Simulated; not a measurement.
Electronic density of states of amorphous germanium telluride (Ge30Te30), density 5.79 g/cm³, on a 2×2×2 Γ-centred mesh with a Gaussian width of 0.1 eV; energies count from the Fermi level, whose place inside the gap is arbitrary. Cell and mesh are small, so fine structure isn't converged. Level of theory: PBE-D3(BJ), scalar-relativistic without spin-orbit coupling, PAW (unnamed code default set, large-core Te) (plane waves to 420 eV). Sampling: a 2×2×2 Γ-centred mesh; Fermi-Dirac width 0.05 eV; no spin polarisation. So small a spacing is near the smearing width and the bands' dispersion over the mesh, so it is a value of this cell and mesh.

Preparation: random packing, a CHGNet melt and quench, and a DFT relaxation. The hot cell started wider than the set density and was brought back towards it in steps. It is the lowest in DFT energy of 4 quenches. It is a model cell: composition and starting density were chosen by hand, and all elements were melted together. The geometry includes D3(BJ) dispersion. Its density started from a set value of 5.81 and ended at 5.79 g/cm³. The simulated quench (nominally 42 K/ps over its main leg) is rapid and tends to freeze in more defects than a deposited or slowly cooled glass has. Values belong to this one cell and scatter from quench to quench. The volume was free in the relaxation, at fixed shape. On a 2×2×2 Γ-centred mesh force components of up to 0.18 eV/Å stay, since the relaxation ran on one k-point at (1/4, 1/4, 1/4).

```json
[
 {"E - EF (eV)": "-12.00", "states/(eV atom)": "0.35"},
 {"E - EF (eV)": "-11.90", "states/(eV atom)": "0.33"},
 {"E - EF (eV)": "-11.80", "states/(eV atom)": "0.40"},
 {"E - EF (eV)": "-11.70", "states/(eV atom)": "0.46"},
 {"E - EF (eV)": "-11.60", "states/(eV atom)": "0.49"},
 {"E - EF (eV)": "-11.50", "states/(eV atom)": "0.49"},
 {"E - EF (eV)": "-11.40", "states/(eV atom)": "0.55"},
 {"E - EF (eV)": "-11.30", "states/(eV atom)": "0.62"},
 {"E - EF (eV)": "-11.20", "states/(eV atom)": "0.56"},
 {"E - EF (eV)": "-11.10", "states/(eV atom)": "0.57"},
 {"E - EF (eV)": "-11.00", "states/(eV atom)": "0.67"},
 {"E - EF (eV)": "-10.90", "states/(eV atom)": "0.65"},
 {"E - EF (eV)": "-10.80", "states/(eV atom)": "0.58"},
 {"E - EF (eV)": "-10.70", "states/(eV atom)": "0.38"},
 {"E - EF (eV)": "-10.60", "states/(eV atom)": "0.13"},
 {"E - EF (eV)": "-10.50", "states/(eV atom)": "0.01"},
 {"E - EF (eV)": "-10.40", "states/(eV atom)": "0.00"},
 {"E - EF (eV)": "-10.30", "states/(eV atom)": "0.00"},
 {"E - EF (eV)": "-10.20", "states/(eV atom)": "0.00"},
 {"E - EF (eV)": "-10.10", "states/(eV atom)": "0.00"},
 {"E - EF (eV)": "-10.00", "states/(eV atom)": "0.00"},
 {"E - EF (eV)": "-9.90", "states/(eV atom)": "0.04"},
 {"E - EF (eV)": "-9.80", "states/(eV atom)": "0.15"},
 {"E - EF (eV)": "-9.70", "states/(eV atom)": "0.13"},
 {"E - EF (eV)": "-9.60", "states/(eV atom)": "0.12"},
 {"E - EF (eV)": "-9.50", "states/(eV atom)": "0.20"},
 {"E - EF (eV)": "-9.40", "states/(eV atom)": "0.21"},
 {"E - EF (eV)": "-9.30", "states/(eV atom)": "0.19"},
 {"E - EF (eV)": "-9.20", "states/(eV atom)": "0.17"},
 {"E - EF (eV)": "-9.10", "states/(eV atom)": "0.15"},
 {"E - EF (eV)": "-9.00", "states/(eV atom)": "0.18"},
 {"E - EF (eV)": "-8.90", "states/(eV atom)": "0.21"},
 {"E - EF (eV)": "-8.80", "states/(eV atom)": "0.17"},
 {"E - EF (eV)": "-8.70", "states/(eV atom)": "0.20"},
 {"E - EF (eV)": "-8.60", "states/(eV atom)": "0.27"},
 {"E - EF (eV)": "-8.50", "states/(eV atom)": "0.31"},
 {"E - EF (eV)": "-8.40", "states/(eV atom)": "0.40"},
 {"E - EF (eV)": "-8.30", "states/(eV atom)": "0.44"},
 {"E - EF (eV)": "-8.20", "states/(eV atom)": "0.43"},
 {"E - EF (eV)": "-8.10", "states/(eV atom)": "0.41"},
 {"E - EF (eV)": "-8.00", "states/(eV atom)": "0.40"},
 {"E - EF (eV)": "-7.90", "states/(eV atom)": "0.38"},
 {"E - EF (eV)": "-7.80", "states/(eV atom)": "0.42"},
 {"E - EF (eV)": "-7.70", "states/(eV atom)": "0.46"},
 {"E - EF (eV)": "-7.60", "states/(eV atom)": "0.37"},
 {"E - EF (eV)": "-7.50", "states/(eV atom)": "0.32"},
 {"E - EF (eV)": "-7.40", "states/(eV atom)": "0.37"},
 {"E - EF (eV)": "-7.30", "states/(eV atom)": "0.38"},
 {"E - EF (eV)": "-7.20", "states/(eV atom)": "0.27"},
 {"E - EF (eV)": "-7.10", "states/(eV atom)": "0.18"},
 {"E - EF (eV)": "-7.00", "states/(eV atom)": "0.24"},
 {"E - EF (eV)": "-6.90", "states/(eV atom)": "0.27"},
 {"E - EF (eV)": "-6.80", "states/(eV atom)": "0.23"},
 {"E - EF (eV)": "-6.70", "states/(eV atom)": "0.26"},
 {"E - EF (eV)": "-6.60", "states/(eV atom)": "0.26"},
 {"E - EF (eV)": "-6.50", "states/(eV atom)": "0.23"},
 {"E - EF (eV)": "-6.40", "states/(eV atom)": "0.19"},
 {"E - EF (eV)": "-6.30", "states/(eV atom)": "0.10"},
 {"E - EF (eV)": "-6.20", "states/(eV atom)": "0.14"},
 {"E - EF (eV)": "-6.10", "states/(eV atom)": "0.13"},
 {"E - EF (eV)": "-6.00", "states/(eV atom)": "0.03"},
 {"E - EF (eV)": "-5.90", "states/(eV atom)": "0.00"},
 {"E - EF (eV)": "-5.80", "states/(eV atom)": "0.00"},
 {"E - EF (eV)": "-5.70", "states/(eV atom)": "0.00"},
 {"E - EF (eV)": "-5.60", "states/(eV atom)": "0.00"},
 {"E - EF (eV)": "-5.50", "states/(eV atom)": "0.00"},
 {"E - EF (eV)": "-5.40", "states/(eV atom)": "0.00"},
 {"E - EF (eV)": "-5.30", "states/(eV atom)": "0.00"},
 {"E - EF (eV)": "-5.20", "states/(eV atom)": "0.00"},
 {"E - EF (eV)": "-5.10", "states/(eV atom)": "0.01"},
 {"E - EF (eV)": "-5.00", "states/(eV atom)": "0.09"},
 {"E - EF (eV)": "-4.90", "states/(eV atom)": "0.24"},
 {"E - EF (eV)": "-4.80", "states/(eV atom)": "0.37"},
 {"E - EF (eV)": "-4.70", "states/(eV atom)": "0.43"},
 {"E - EF (eV)": "-4.60", "states/(eV atom)": "0.43"},
 {"E - EF (eV)": "-4.50", "states/(eV atom)": "0.51"},
 {"E - EF (eV)": "-4.40", "states/(eV atom)": "0.64"},
 {"E - EF (eV)": "-4.30", "states/(eV atom)": "0.61"},
 {"E - EF (eV)": "-4.20", "states/(eV atom)": "0.57"},
 {"E - EF (eV)": "-4.10", "states/(eV atom)": "0.59"},
 {"E - EF (eV)": "-4.00", "states/(eV atom)": "0.59"},
 {"E - EF (eV)": "-3.90", "states/(eV atom)": "0.61"},
 {"E - EF (eV)": "-3.80", "states/(eV atom)": "0.60"},
 {"E - EF (eV)": "-3.70", "states/(eV atom)": "0.61"},
 {"E - EF (eV)": "-3.60", "states/(eV atom)": "0.65"},
 {"E - EF (eV)": "-3.50", "states/(eV atom)": "0.66"},
 {"E - EF (eV)": "-3.40", "states/(eV atom)": "0.67"},
 {"E - EF (eV)": "-3.30", "states/(eV atom)": "0.67"},
 {"E - EF (eV)": "-3.20", "states/(eV atom)": "0.67"},
 {"E - EF (eV)": "-3.10", "states/(eV atom)": "0.61"},
 {"E - EF (eV)": "-3.00", "states/(eV atom)": "0.63"},
 {"E - EF (eV)": "-2.90", "states/(eV atom)": "0.72"},
 {"E - EF (eV)": "-2.80", "states/(eV atom)": "0.74"},
 {"E - EF (eV)": "-2.70", "states/(eV atom)": "0.70"},
 {"E - EF (eV)": "-2.60", "states/(eV atom)": "0.71"},
 {"E - EF (eV)": "-2.50", "states/(eV atom)": "0.75"},
 {"E - EF (eV)": "-2.40", "states/(eV atom)": "0.77"},
 {"E - EF (eV)": "-2.30", "states/(eV atom)": "0.75"},
 {"E - EF (eV)": "-2.20", "states/(eV atom)": "0.71"},
 {"E - EF (eV)": "-2.10", "states/(eV atom)": "0.72"},
 {"E - EF (eV)": "-2.00", "states/(eV atom)": "0.72"},
 {"E - EF (eV)": "-1.90", "states/(eV atom)": "0.71"},
 {"E - EF (eV)": "-1.80", "states/(eV atom)": "0.76"},
 {"E - EF (eV)": "-1.70", "states/(eV atom)": "0.76"},
 {"E - EF (eV)": "-1.60", "states/(eV atom)": "0.73"},
 {"E - EF (eV)": "-1.50", "states/(eV atom)": "0.74"},
 {"E - EF (eV)": "-1.40", "states/(eV atom)": "0.71"},
 {"E - EF (eV)": "-1.30", "states/(eV atom)": "0.73"},
 {"E - EF (eV)": "-1.20", "states/(eV atom)": "0.71"},
 {"E - EF (eV)": "-1.10", "states/(eV atom)": "0.67"},
 {"E - EF (eV)": "-1.00", "states/(eV atom)": "0.69"},
 {"E - EF (eV)": "-0.90", "states/(eV atom)": "0.66"},
 {"E - EF (eV)": "-0.80", "states/(eV atom)": "0.59"},
 {"E - EF (eV)": "-0.70", "states/(eV atom)": "0.56"},
 {"E - EF (eV)": "-0.60", "states/(eV atom)": "0.54"},
 {"E - EF (eV)": "-0.50", "states/(eV atom)": "0.44"},
 {"E - EF (eV)": "-0.40", "states/(eV atom)": "0.44"},
 {"E - EF (eV)": "-0.30", "states/(eV atom)": "0.42"},
 {"E - EF (eV)": "-0.20", "states/(eV atom)": "0.28"},
 {"E - EF (eV)": "-0.10", "states/(eV atom)": "0.12"},
 {"E - EF (eV)": "0.00", "states/(eV atom)": "0.05"},
 {"E - EF (eV)": "0.10", "states/(eV atom)": "0.13"},
 {"E - EF (eV)": "0.20", "states/(eV atom)": "0.25"},
 {"E - EF (eV)": "0.30", "states/(eV atom)": "0.29"},
 {"E - EF (eV)": "0.40", "states/(eV atom)": "0.33"},
 {"E - EF (eV)": "0.50", "states/(eV atom)": "0.35"},
 {"E - EF (eV)": "0.60", "states/(eV atom)": "0.37"},
 {"E - EF (eV)": "0.70", "states/(eV atom)": "0.40"},
 {"E - EF (eV)": "0.80", "states/(eV atom)": "0.42"},
 {"E - EF (eV)": "0.90", "states/(eV atom)": "0.45"},
 {"E - EF (eV)": "1.00", "states/(eV atom)": "0.47"},
 {"E - EF (eV)": "1.10", "states/(eV atom)": "0.45"},
 {"E - EF (eV)": "1.20", "states/(eV atom)": "0.46"},
 {"E - EF (eV)": "1.30", "states/(eV atom)": "0.54"},
 {"E - EF (eV)": "1.40", "states/(eV atom)": "0.53"},
 {"E - EF (eV)": "1.50", "states/(eV atom)": "0.57"},
 {"E - EF (eV)": "1.60", "states/(eV atom)": "0.61"},
 {"E - EF (eV)": "1.70", "states/(eV atom)": "0.61"},
 {"E - EF (eV)": "1.80", "states/(eV atom)": "0.66"},
 {"E - EF (eV)": "1.90", "states/(eV atom)": "0.71"},
 {"E - EF (eV)": "2.00", "states/(eV atom)": "0.68"},
 {"E - EF (eV)": "2.10", "states/(eV atom)": "0.68"},
 {"E - EF (eV)": "2.20", "states/(eV atom)": "0.70"},
 {"E - EF (eV)": "2.30", "states/(eV atom)": "0.77"},
 {"E - EF (eV)": "2.40", "states/(eV atom)": "0.83"},
 {"E - EF (eV)": "2.50", "states/(eV atom)": "0.76"},
 {"E - EF (eV)": "2.60", "states/(eV atom)": "0.70"}
]
```

The gap on this mesh is 0.20 eV; the broadening fills part of it in the curve.
